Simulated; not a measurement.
Cell and atoms of amorphous La6Ti14O37:

```
CELL_PARAMETERS angstrom
      9.67690     0.10980    -0.16400
      0.10980     9.05975     0.08061
     -0.16400     0.08061     8.99437
ATOMIC_POSITIONS crystal
  La 0.85128 0.97309 0.87539
  La 0.78407 0.39492 0.34687
  La 0.27587 0.84140 0.47322
  La 0.47608 0.61836 0.09865
  La 0.48962 0.14179 0.61540
  La 0.84914 0.48029 0.91528
  Ti 0.63518 0.03764 0.22478
  Ti 0.58930 0.48152 0.64191
  Ti 0.10774 0.89528 0.14868
  Ti 0.03598 0.24293 0.70064
  Ti 0.27934 0.41212 0.81074
  Ti 0.11478 0.70141 0.83724
  Ti 0.31351 0.00783 0.90134
  Ti 0.63783 0.77428 0.41793
  Ti 0.56614 0.27733 0.99108
  Ti 0.51910 0.79692 0.78235
  Ti 0.93736 0.04921 0.45945
  Ti 0.92959 0.66784 0.56805
  Ti 0.30332 0.20492 0.24748
  Ti 0.08264 0.52360 0.21418
  O  0.82326 0.82322 0.48666
  O  0.76511 0.10823 0.35881
  O  0.63406 0.34835 0.80756
  O  0.08066 0.44473 0.74367
  O  0.13492 0.88673 0.91926
  O  0.20803 0.19591 0.78880
  O  0.30341 0.12961 0.42896
  O  0.93162 0.88803 0.10752
  O  0.39417 0.40511 0.66236
  O  0.06798 0.60035 0.01510
  O  0.11268 0.72414 0.61583
  O  0.60087 0.34071 0.50616
  O  0.39272 0.39210 0.98883
  O  0.97413 0.24842 0.49047
  O  0.90680 0.23265 0.83776
  O  0.69367 0.11121 0.04544
  O  0.51866 0.93730 0.42029
  O  0.97809 0.57812 0.38490
  O  0.45284 0.13600 0.88318
  O  0.23318 0.39908 0.24979
  O  0.78129 0.53233 0.60570
  O  0.23011 0.06757 0.11051
  O  0.48907 0.18757 0.20412
  O  0.94907 0.39906 0.15823
  O  0.35047 0.92982 0.70790
  O  0.20969 0.73333 0.23283
  O  0.61378 0.64583 0.88012
  O  0.66109 0.42084 0.09806
  O  0.63819 0.93852 0.74117
  O  0.98448 0.02348 0.65445
  O  0.29324 0.61945 0.83898
  O  0.91486 0.71218 0.78782
  O  0.65244 0.83945 0.21013
  O  0.07738 0.96970 0.35212
  O  0.42973 0.85429 0.97265
  O  0.59552 0.59899 0.33789
  O  0.51455 0.68890 0.59572
```

Methods: PBE, scalar-relativistic without spin-orbit coupling; r2SCAN, scalar-relativistic without spin-orbit coupling; HSE06, scalar-relativistic without spin-orbit coupling. Neutral PBE cell, which sets geometry, pressure and energy: sampling: a 2×2×2 Γ-centred mesh; Fermi-Dirac width 0.02 eV; no spin polarisation. Exact exchange is cut at the faces of this 9 Å cell, which leaves hybrid gaps a finite-size error.

The cell was made by melting and quenching with the CHGNet potential and then relaxed with DFT. O atoms were pushed apart under 1.9 Å during the dynamics, to hinder bonds among them. The hot cell started wider than the set density and was brought back towards it in steps. It is the lowest in DFT energy of 2 quenches. It is a model cell: composition and starting density were chosen by hand, and all elements were melted together. No dispersion term was used. Its density started from a set value of 4.45 and ended at 4.42 g/cm³. The quench (nominally 240 K/ps over its main leg) was far faster than any real one, so the model tends to hold more defects than a real film. Values belong to this one cell and scatter from quench to quench. Volume and shape were free in the relaxation.

### Question
Give the pressure, the energy against reference phases and the spacing of the highest filled and lowest empty levels.

### Answer

```yaml
Pressure on a 2×2×2 Γ-centred mesh: 0.02 GPa
Largest force and stress component on that mesh (the relaxation ran on the zone centre alone): 0.10 eV/Å and 0.1 GPa
Energy relative to anatase TiO2 + hexagonal La2O3 (lowest mix at this level among the phases computed, not always the ambient ones): 0.006 eV/atom
Level gap on a 2×2×2 Γ-centred mesh (PBE): 2.94 eV
Level gap at the zone centre (PBE): 2.96 eV
Level gap at the zone centre (r2SCAN): 3.33 eV
Level gap at the zone centre (HSE06): 4.55 eV
Distance between the nearest levels spread over more than a fifth of the atoms or a third of the atoms of their main element (six at least) (PBE, zone centre): 3.13 eV
```

### Question
At PBE and the zone centre, how localised are the states just below and above the Fermi level (participation number: the atoms over which a state spreads)?

### Answer
The highest filled state is spread over 15.9 atoms' worth, largest on O39, with weights by element (charge in smoothed Voronoi cells) O 0.94, Ti 0.04, La 0.02. The lowest empty state is spread over 5.6 atoms' worth, largest on Ti8, with weights by element (charge in smoothed Voronoi cells) Ti 0.77, O 0.20, La 0.03.

At PBE the levels at the empty edge of the gap are localised (band-tail or defect states).

Bonds are counted up to La-La 3.96 Å, La-Ti 3.54 Å, La-O 3.28 Å, Ti-Ti 3.12 Å, Ti-O 2.48 Å, O-O 1.58 Å. Two cations that share two anions don't count as bonded, nor two that share one unless they lie closer than La-La 3.85 Å, La-Ti 3.45 Å, Ti-Ti 3.04 Å.

Added carriers, by PBE, scalar-relativistic without spin-orbit coupling on the zone centre alone. Charged cells keep the cell fixed and stand in a uniform background, with no image correction, at a width of 0.01 eV; where the count is odd the moment is locked at 1 μB, unless the neutral cell bore moments. Each starts from the undistorted neutral geometry alone. PBE's self-interaction favours spread-out carriers, so it can miss traps that a hybrid finds.

### Question
What happens at PBE when the cell takes an extra electron and the atoms relax?

### Answer
Relaxation lowers the charged cell by 0.13 eV. The largest moves are O41 0.19 Å, O47 0.10 Å, O57 0.09 Å, O21 0.08 Å. The level that holds the added charge spreads over 6.2 atoms' worth, most on Ti8 (weight 0.36): a partly localised carrier. No bond crosses its cut-off with a change of over 0.15 Å (metal-metal contacts aside). Made neutral again at that geometry, the cell lies +0.19 eV from the neutral start.

### Question
What happens at PBE when the cell takes a hole and the atoms relax?

### Answer
Relaxation lowers the charged cell by 0.16 eV. The largest moves are O47 0.15 Å, Ti13 0.14 Å, O51 0.11 Å, O55 0.11 Å. The level that was emptied spreads over 4.1 atoms' worth, most on O39 (weight 0.46): a localised (trapped) carrier, which neighbours of that atom can share. No bond crosses its cut-off with a change of over 0.15 Å (metal-metal contacts aside). Made neutral again at that geometry, the cell lies +0.55 eV from the neutral start.
